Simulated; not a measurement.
**Response to strain in KNbO3**

Base system: KNbO₃ in the cubic perovskite structure (space group Pm-3m, No. 221).

```
CELL_PARAMETERS angstrom
      3.99619     0.00000     0.00000
      0.00000     3.99619     0.00000
      0.00000     0.00000     3.99619
ATOMIC_POSITIONS crystal
  K  0.00000 0.00000 0.00000
  Nb 0.50000 0.50000 0.50000
  O  0.00000 0.50000 0.50000
  O  0.50000 0.50000 0.00000
  O  0.50000 0.00000 0.50000
```

Cartesian axes are those of the cell as printed.

Strains are applied to the cell and any free atomic positions relax; under biaxial strain the out-of-plane vector relaxes too.

The values are results of r2SCAN/PAW, spin-orbit coupling left out, not measurements.

Candidates:
(a) uniaxial strain ε_zz = +1.57 %
(b) biaxial strain −0.15 %, plane normal [001], relaxed out of plane
(c) isotropic strain +2.98 %
(d) uniaxial strain ε_yy = −3.49 %
(e) biaxial strain +4.30 %, plane normal [110], relaxed out of plane

Notes on the quantities. energy relative to the base: free energy F.

**Question.** Order them by energy relative to the base, lowest first.

**Answer.** (b) biaxial strain −0.15 %, plane normal [001], relaxed out of plane (+0.1 meV/atom), (a) uniaxial strain ε_zz = +1.57 % (+3.9 meV/atom), (d) uniaxial strain ε_yy = −3.49 % (+23 meV/atom), (e) biaxial strain +4.30 %, plane normal [110], relaxed out of plane (+52 meV/atom), (c) isotropic strain +2.98 % (+56 meV/atom)

Stability against distortions was not tested. Many cubic perovskites are stable only at high temperature; tilts and polar distortions were not tested. This is not the structure that KNbO3 has at room temperature and ambient pressure.
